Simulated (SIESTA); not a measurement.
A self-consistent single point of TiAu (Pmma, 4 atoms in the cell) with SIESTA.

Computed with LDA PW92, numerical atomic orbitals DZP, PseudoDojo LDA standard norm-conserving potentials (rewritten from UPF to PSML) (SIESTA 5.4.2).

```xyz
4
Lattice="4.5417 0.0000 0.0000 0.0000 2.9082 0.0000 0.0000 0.0000 4.8688" Properties=species:S:1:pos:R:3 pbc="T T T"
Ti     1.1354     0.0000     3.9934
Ti     3.4063     0.0000     0.8755
Au     1.1354     1.4541     1.5780
Au     3.4063     1.4541     3.2908
```
Moments meant for the start (each program seeds them in its own way; μB, in the order of the atoms Ti Ti Au Au): 1.0 1.0 0.0 0.0.

Reference input (self-consistent single point, DFT, GGA PBEsol, numerical atomic orbitals DZP, PseudoDojo PBEsol standard norm-conserving potentials (rewritten from UPF to PSML)): XC.functional = GGA; XC.authors = PBEsol; potentials = PseudoDojo PBEsol standard; PAO.BasisSize = DZP; PAO.EnergyShift = 0.01 Ry; MeshCutoff = 350 Ry; kgrid.MonkhorstPack = 5 7 4; OccupationFunction = FD; ElectronicTemperature = 0.05 eV; Spin = polarized; DM.InitSpin = [1 +1.00, 2 +1.00, 3 +0.00, 4 +0.00]; MaxSCFIterations = 150. This run's input differs from it in these lines:

```diff
@@ -1,2 +1,2 @@
-# files in the folder: Ti.psml Au.psml (PseudoDojo PBEsol standard)
+# files in the folder: Ti.psml Au.psml (PseudoDojo LDA standard)
 SystemName  TiAu
@@ -24,4 +24,4 @@
 
-XC.functional                GGA
-XC.authors                   PBEsol
+XC.functional                LDA
+XC.authors                   PW92
 PAO.BasisSize                DZP
```

Log, with long lists cut:

```
        iscf     Eharris(eV)        E_KS(eV)     FreeEng(eV)     dDmax    Ef(eV) dHmax(eV)
   scf:    1   -10944.048404   -11163.151406   -11163.179084  0.697926 -2.378897 37.701622
     spin moment: {S} , |S| = {        0.0        0.0    0.66675 }     0.66675
   scf:    2   -11280.488998   -11251.564156   -11251.592528  0.383345 -2.131812 10.396901
     spin moment: {S} , |S| = {        0.0        0.0    1.19138 }     1.19138
   scf:    3   -11257.535591   -11254.882039   -11254.908519  0.050224 -2.380646  6.234461
     spin moment: {S} , |S| = {        0.0        0.0    1.20193 }     1.20193
   [... lines left out ...]
     spin moment: {S} , |S| = {        0.0        0.0    0.94810 }     0.94810
   scf:   15   -11258.022337   -11258.022359   -11258.057079  0.000233 -3.397015  0.000448
     spin moment: {S} , |S| = {        0.0        0.0    0.94650 }     0.94650
   scf:   16   -11258.022329   -11258.022344   -11258.057079  0.000115 -3.397034  0.000422
     spin moment: {S} , |S| = {        0.0        0.0    0.94597 }     0.94597
   scf:   17   -11258.022337   -11258.022340   -11258.057079  0.000034 -3.397062  0.000312
     spin moment: {S} , |S| = {        0.0        0.0    0.94586 }     0.94586
SCF Convergence by DM+H criterion
max |DM_out - DM_in|         :     0.0000342199
max |H_out - H_in|      (eV) :     0.0003121155
SCF cycle converged after 17 iterations

Using DM_out to compute the final energy and forces

siesta: E_KS(eV) =           -11258.0223

siesta: E_KS - E_eggbox =    -11258.0223

siesta: Atomic forces (eV/Ang):
     1   -0.000000   -0.000000   -0.230671
     2    0.000000   -0.000000    0.230670
     3   -0.000000   -0.000000   -0.178073
     4   -0.000000    0.000000    0.178074
   Tot   -0.000000   -0.000000   -0.000000
   Max    0.230671
   Res    0.118967    sqrt( Sum f_i^2 / 3N )
   Max    0.230671    constrained

Stress tensor Voigt[x,y,z,yz,xz,xy] (kbar):       40.63       64.20       48.05       -0.00        0.00        0.00
(Free)E + p*V (eV/cell)   -11260.1025
   [... lines left out ...]
siesta: FreeEng =    -11258.057079
siesta: Cell volume =         64.308445 Ang**3
siesta:         -50.95890921        -47.51901212  kBar
   [... lines left out ...]

              0.064   0.071   0.069

mulliken: Qtot =       30.527

Mulliken Atomic Populations:
Atom #   charge [q] valence [e]      Sz [e]  Species
     1     0.108559   11.891441    0.485857  Ti
     2     0.108547   11.891453    0.485858  Ti
     3    -0.108553   19.108553   -0.012926  Au
     4    -0.108553   19.108553   -0.012926  Au
 Total    -0.000000                0.945864
```

The run converged in 17 iterations. Against the reference run the pressure goes from 0.23 to -5.10 GPa, the largest force goes from 0.194 to 0.231 eV/Å and the size of the net moment goes from 0.33 to 0.24 μB/atom.

The starting cell comes from a database of computed structures (which also holds hypothetical and non-ambient phases and stackings), without a prior relaxation at this level. Its lattice was rescaled by a random factor within 2.5 % of one. The magnetic order is the one reached from the typed start; others were not searched systematically. Values carry the incompleteness of an atom-centred basis. With a pressure of about -5 GPa the cell is away from its equilibrium volume at this level.

Cost on one core of a shared machine: roughly 70 s.
